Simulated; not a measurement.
Starting geometry of a relaxation of a model of amorphous Si24C16N32, as a machine-learned potential (CHGNet) left it. It is a model cell: composition and starting density were chosen by hand, and all elements were melted together.

```
CELL_PARAMETERS angstrom
      9.68857     0.00000     0.00000
      0.00000     9.68857     0.00000
      0.00000     0.00000     9.68857
ATOMIC_POSITIONS crystal
  Si 0.39237 0.77572 0.47503
  Si 0.16638 0.47414 0.65809
  Si 0.89171 0.67179 0.73568
  Si 0.63673 0.39898 0.05049
  Si 0.63680 0.79448 0.88200
  Si 0.23267 0.48936 0.91160
  Si 0.96397 0.43596 0.94725
  Si 0.25842 0.20361 0.67432
  Si 0.69677 0.44235 0.77416
  Si 0.78991 0.21231 0.55957
  Si 0.77493 0.18394 0.87884
  Si 0.18420 0.77226 0.73676
  Si 0.68302 0.60150 0.14863
  Si 0.67116 0.00438 0.48470
  Si 0.88284 0.94123 0.73861
  Si 0.96148 0.11576 0.30820
  Si 0.46174 0.42942 0.54594
  Si 0.58985 0.84057 0.19400
  Si 0.06698 0.11101 0.96112
  Si 0.79106 0.33021 0.23783
  Si 0.22984 0.14376 0.24610
  Si 0.16314 0.53735 0.22444
  Si 0.52439 0.09973 0.87078
  Si 0.43692 0.94225 0.67689
  C  0.21772 0.87356 0.88919
  C  0.89809 0.55271 0.35036
  C  0.82655 0.56957 0.47826
  C  0.50044 0.28632 0.29323
  C  0.53412 0.42298 0.89448
  C  0.10267 0.36650 0.82175
  C  0.05736 0.54505 0.52268
  C  0.32086 0.78211 0.29232
  C  0.79230 0.98806 0.31894
  C  0.04381 0.53493 0.37808
  C  0.35086 0.30123 0.24646
  C  0.68182 0.56190 0.50638
  C  0.39982 0.89643 0.21668
  C  0.12979 0.11721 0.41523
  C  0.58008 0.61766 0.41270
  C  0.53117 0.27687 0.43796
  N  0.61262 0.68764 0.29498
  N  0.92368 0.57869 0.58110
  N  0.40822 0.45158 0.91649
  N  0.14316 0.22059 0.82396
  N  0.65509 0.75020 0.04787
  N  0.78232 0.28930 0.72618
  N  0.28835 0.41496 0.24889
  N  0.90969 0.05817 0.87726
  N  0.30548 0.83149 0.62227
  N  0.40018 0.11021 0.72219
  N  0.82842 0.51358 0.22910
  N  0.52430 0.91639 0.83384
  N  0.76842 0.79928 0.76884
  N  0.82143 0.31809 0.02550
  N  0.10543 0.51151 0.05036
  N  0.80890 0.03432 0.60126
  N  0.01027 0.80967 0.71572
  N  0.07057 0.14261 0.14367
  N  0.24858 0.69269 0.23256
  N  0.17046 0.13400 0.53599
  N  0.31032 0.37193 0.62311
  N  0.87015 0.25712 0.38109
  N  0.61148 0.30018 0.20392
  N  0.17922 0.97283 0.95217
  N  0.44741 0.59961 0.46444
  N  0.72431 0.95800 0.21090
  N  0.53045 0.90233 0.52420
  N  0.84629 0.53878 0.84730
  N  0.61761 0.49869 0.62320
  N  0.34923 0.01665 0.21444
  N  0.62575 0.18455 0.49174
  N  0.21532 0.60416 0.77429
```

Computed with PBE, scalar-relativistic without spin-orbit coupling (plane waves to 420 eV, PAW). Sampling: the zone centre alone; Fermi-Dirac width 0.02 eV; no spin polarisation. The cell may change its volume and shape.

Bonds are counted up to Si-Si 2.60 Å, Si-C 2.19 Å, Si-N 2.22 Å, C-C 1.78 Å, C-N 1.74 Å, N-N 1.70 Å. Two cations that share two anions don't count as bonded, nor two that share one unless they lie closer than Si-Si 2.38 Å, Si-C 2.00 Å, C-C 1.63 Å.

Question: What does the relaxation do?

Answer: The energy falls by 103 meV/atom in 45 steps, and the largest force component goes from 4.65 to 0.021 eV/Å. The calculation finished and met its thresholds. The volume changes by -7.5 %, to 841.2 Å³ (the energy change holds a step of up to some meV/atom where a fresh plane-wave basis is taken at the new cell). Stress components of up to 0.1 GPa stay. Mean coordination at one set of cut-offs (metal atoms count anions alone where O, N, F or Cl are present): Si 3.92 to 4.00, C 3.00 to 3.06, N 2.81 to 2.84. A later run seeded with moments lost them.

Question: Which 6 atoms move most, and how (Å, apart from the cell's own change and a common shift)?

Answer: 
```csv
atom,dx,dy,dz
C29,0.02,-0.82,-0.17
Si4,-0.80,-0.08,0.15
C25,0.43,-0.01,0.57
N47,0.23,0.06,0.67
Si23,0.18,0.47,-0.23
N43,0.00,-0.41,0.31
```
